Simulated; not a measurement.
Band offset of ZnTe/CdTe (001) on CdTe by the potential line-up, from a (001) superlattice of 6 double layers of ZnTe and 6 of CdTe (both in the zinc blende type), in-plane lattice that of CdTe strained by +2 %; the cell holds Zn6Te12Cd6. The bulk edges are those of each compound strained to this same in-plane lattice and relaxed along [001]; this stretches ZnTe strongly, so its edges and gap aren't those of unstrained ZnTe. Offsets are the edge of CdTe less that of ZnTe.

Method: PBE (plane waves to 420 eV, PAW). Spin–orbit coupling is left out; with elements this heavy it can move edges by tenths of an eV. Its k-point mesh 5×5×1, Fermi–Dirac width 0.01 eV.

| quantity (eV) | ZnTe | CdTe |
|---|---|---|
| valence edge over the bulk's mean potential (PBE) | 0.461 | -0.177 |
| conduction edge over the same (PBE) | 0.796 | 0.278 |

In the superlattice the mean electrostatic potential energy in CdTe lies +0.444 eV against that in ZnTe (PBE).

Question: Work out the offsets.

Answer: Valence: -0.177 − (0.461) + (+0.444) = -0.194 eV. Conduction: 0.278 − (0.796) + (+0.444) = -0.074 eV.
